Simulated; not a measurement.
**TaC, response to strain**

The parent structure is TaC in the rock salt structure (space group Fm-3m, No. 225; a = 4.462 Å). Axes: x, y, z lie along the cube axes.

Strains are applied to the cell and any free atomic positions relax; under biaxial strain the out-of-plane vector relaxes too.

Method: plane-wave PAW DFT at the r2SCAN level (unnamed code 500 eV), scalar-relativistic without spin-orbit coupling.

Notes on the quantities. energy relative to the base: free energy F; pressure: mean of the normal stresses, compression positive.

```tsv
change	volume per atom	energy relative to the base	pressure	space group
base	11.11 Å³	0 meV/atom	0.0 GPa	Fm-3m (No. 225)
biaxial strain +0.29 %, plane normal [001], relaxed out of plane	?	+0.5 meV/atom	-1.5 GPa	I4/mmm (No. 139)
biaxial strain +2.86 %, plane normal [111], relaxed out of plane	11.51 Å³	+34 meV/atom	?	R-3m (No. 166)
isotropic strain −0.52 %	10.93 Å³	+2.9 meV/atom	?	Fm-3m (No. 225)
uniaxial strain ε_yy = −0.30 %	11.07 Å³	+0.2 meV/atom	1.0 GPa	I4/mmm (No. 139)
uniaxial strain ε_zz = −5.92 %	10.45 Å³	+112 meV/atom	26.5 GPa	I4/mmm (No. 139)
```

**Question.** Some entries are withheld; estimate them.

**Answer.** 
- biaxial strain +0.29 %, plane normal [001], relaxed out of plane, volume per atom: 11.16 Å³
- biaxial strain +2.86 %, plane normal [111], relaxed out of plane, pressure: -11.2 GPa
- isotropic strain −0.52 %, pressure: 5.5 GPa

Without a gap, meshes like the base's 18×18×18 leave anisotropic stresses uncertain by several tenths of a GPa, and small strain energies with them. Stability against distortions was not tested. All final runs are without spin polarisation. An odd electron count without spin: TaC.
